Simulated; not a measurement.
**How the smallest direct gap on the k points sampled of AlN (model structure, started from the HgO type, Fm-3m, No. 225, 6 atoms in the cell) moves with the method**

No measured value is used here.

```
level (code)           value (eV)  cell (Å³/atom)
---------------------  ----------  --------------
LDA                 6.10            8.07
PBE                 5.38            8.43
PBEsol              5.63            8.27
PBE-D3(BJ)          5.75            8.21
r²SCAN              6.53            8.23
r²SCAN+rVV10        6.56            8.20
HSE06               7.30            8.21
PBE0                8.03            8.21
r²SCAN0             8.54            8.21
```

At these levels the smallest gap is indirect and lower: LDA 4.71, PBE 4.43, PBEsol 4.55, PBE-D3(BJ) 4.69, r²SCAN 5.52, r²SCAN+rVV10 5.54, HSE06 6.10, PBE0 6.85, r²SCAN0 7.42 eV. Computed values are for a static lattice.  Values are at the level's own relaxed cell; HSE06 at the PBE-D3(BJ) cell; PBE0 at the PBE-D3(BJ) cell; r²SCAN0 at the PBE-D3(BJ) cell. Cutoffs and k meshes differ between the levels. The program's density-functional and Hartree–Fock values are scalar-relativistic unless marked +SOC, with PAW data made under PBE.

A model structure was made by putting elements into a prototype or built by hand; it is no filed structure, need not be a known phase, and can be a saddle point held by its symmetry.

The program is a quantum-chemistry and plane-wave code.
